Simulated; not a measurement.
A structure of WS2 on WS2 (WS2 trigonal-prismatic (1H); facing atoms over hollows or bridges) off equilibrium:

```
CELL_PARAMETERS angstrom
      3.15936     0.00000     0.00000
     -1.57968     2.73608     0.00000
      0.00000     0.00000    27.58000
ATOMIC_POSITIONS crystal
  S  0.66667 0.33333 0.32632
  W  0.33333 0.66667 0.38325
  S  0.66667 0.33333 0.44017
  S  0.83333 0.33333 0.55983
  W  0.50000 0.66667 0.61675
  S  0.83333 0.33333 0.67368
```

Method: PBE+D3(BJ) (plane waves to 420 eV, PAW). Scalar-relativistic, without spin–orbit coupling. Its k-point mesh 12×12×1, Fermi–Dirac width 0.01 eV. A dipole correction is on.

Task: What forces act on the atoms (eV/Å, in the order given)?

Result: 
```tsv
atom	Fx	Fy	Fz
S1	0.000	0.001	-0.117
W2	-0.010	0.000	0.028
S3	-0.053	0.000	0.011
S4	0.053	-0.001	-0.011
W5	0.010	0.000	-0.028
S6	0.000	0.001	0.117
```
